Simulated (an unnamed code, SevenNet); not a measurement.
For AlB2-type YSi₂ with every Si site filled (an idealised cell: the real AlB2-type yttrium silicide has Si vacancies), the machine-learned potential SevenNet-0 (trained on PBE and PBE+U data) gives:

- lattice constant a = 4.108 Å
- lattice parameter c = 3.954 Å

### Question
What does r²SCAN in the unnamed code (plane waves, PAW) give for the same quantities?

### Answer

- lattice constant a: 4.071 Å (shrinks by 0.9 %)
- lattice parameter c: 3.997 Å (increases by 1.1 %)

Changes are worked out from the printed values.

Unless a cell is named, each level is at its own relaxed cell (SevenNet-0 19.26, r²SCAN 19.12 Å³/atom).

Caveats: the relaxation could not lower the start's symmetry, so the cell can be a saddle point above a distorted one (SevenNet-0, r²SCAN). The unnamed code's density-functional and Hartree–Fock values are scalar-relativistic unless marked +SOC, with PAW data made under PBE.

The unnamed code is a quantum-chemistry and plane-wave program.
